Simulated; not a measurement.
Input of the mobility step, PBEsol with spin-orbit coupling, finite-displacement electron-phonon coupling, linearised Boltzmann equation run with an electronic-structure code, C (Fd-3m). Condition of this run: spin-orbit coupling switched on.

Input:
```
crystal:
  lattice:
    - [0.0, 1.7769040303, 1.7769040303]
    - [1.7769040303, 0.0, 1.7769040303]
    - [1.7769040303, 1.7769040303, 0.0]
  atoms:
    - { symbol: C, position: [0.0, 0.0, 0.0] }
    - { symbol: C, position: [0.25, 0.25, 0.25] }
kpoints:
  mp_grid: { grid: [8, 8, 8] }
hamiltonian:
  xc: pbesol
  pseudopotentials: { kind: paw_fr }
scf:
  occupations: { method: fixed }
magnetization:
  noncollinear: true
  spin_orbit: true
phonons:
  supercell: [4, 4, 4]
  carrier_mobility: { temperatures: [150, 200, 250, 300, 350, 400, 500, 600] }
```

An excerpt of its output:

```
--- Carrier mobility (electrons): potentials and phonons of a 4×4×4 supercell ---
  scattering by the run's harmonic phonons alone; scattering by impurities, by other carriers and their screening is left out
  band edge at 17.5202 eV
  valley at (0.0000 0.3627 0.3627), 6 points alike, 0.00 meV above the edge
  a displaced site's charge and quadrupole, each over the dielectric constant: up to 0.000 e and 0.219 e·Å; the charges' sum missed by 0.132 e
  the run chose the mesh 102×102×102 (1.2 steps from a valley's bottom to the thermal energy of 150 K, as the couplings on a denser one leave too little of the memory); type phonons.carrier_mobility.mesh for another
  mobility, cm²/(V·s), of a tensor a third of its trace; what the velocities' spread within the cells of the mesh adds; mean energy transported, in kT; Lorenz number, in (k/e)²:
           mesh  steps/k_T     T (K)         cm⁻³     solution         MRTA        SERTA  in cells    energy    Lorenz
    102×102×102       1.22    150.00          few     5.5740e3     5.5294e3     5.4126e3   11.53 %     1.949     1.907
    102×102×102       1.41    200.00          few     3.4625e3     3.4468e3     3.3704e3    8.71 %     1.951     1.848
    102×102×102       1.57    250.00          few     2.3461e3     2.3369e3     2.2854e3    6.95 %     1.937     1.723
    102×102×102       1.72    300.00          few     1.6530e3     1.6467e3     1.6123e3    5.74 %     1.911     1.566
    102×102×102       1.86    350.00          few     1.1919e3     1.1873e3     1.1646e3    4.89 %     1.877     1.413
    102×102×102       1.99    400.00          few     8.7684e2     8.7341e2     8.5839e2    4.27 %     1.838     1.284
    102×102×102       2.23    500.00          few     5.0529e2     5.0335e2     4.9659e2    3.45 %     1.759     1.127
    102×102×102       2.44    600.00          few     3.1618e2     3.1505e2     3.1176e2    2.94 %     1.696     1.079
       51×51×51       0.61    150.00          few     6.3694e3     6.3155e3     6.3252e3   42.46 %     1.808     1.851
       51×51×51       0.70    200.00          few     3.7750e3     3.7553e3     3.7518e3   33.58 %     1.848     1.831
       51×51×51       0.79    250.00          few     2.4843e3     2.4733e3     2.4675e3   27.38 %     1.865     1.726
       51×51×51       0.86    300.00          few     1.7158e3     1.7086e3     1.7032e3   22.85 %     1.864     1.577
       51×51×51       0.93    350.00          few     1.2212e3     1.2162e3     1.2120e3   19.52 %     1.846     1.424
       51×51×51       1.00    400.00          few     8.9113e2     8.8746e2     8.8443e2   17.06 %     1.818     1.293
       51×51×51       1.11    500.00          few     5.0917e2     5.0714e2     5.0569e2   13.80 %     1.750     1.132
       51×51×51       1.22    600.00          few     3.1739e2     3.1623e2     3.1556e2   11.75 %     1.691     1.081
  SERTA leaves out what is scattered into a state
  not converged in the mesh: from the mesh of half the divisions the mobility moves by up to 14.27 %; 11.5 % of it stand in the velocities' spread within the cells; MRTA moves by up to 14.22 %; SERTA moves by up to 16.86 % and is not to be used
  the changes of the potential over all sites missed a rigid shift's by 0.00 % (the site terms' by 0.17 %)
  the long waves of the potentials, up to 0.766 1/Å, are read off 3 elongated supercells
  the phonons are corrected at the wavevectors of the elongated supercells: the repeat alone misses a frequency there by up to 2.87 %, and what leaves one of them out by up to 1.68 %
```

Scattering by harmonic phonons alone: no impurities, screening or carrier-carrier scattering, bands fixed at 0 K. From the mesh of half the divisions the mobility moves by up to 14 % (SERTA: 17 %), most at 150 K, so the low-temperature values are not converged. The mesh was bound by memory.
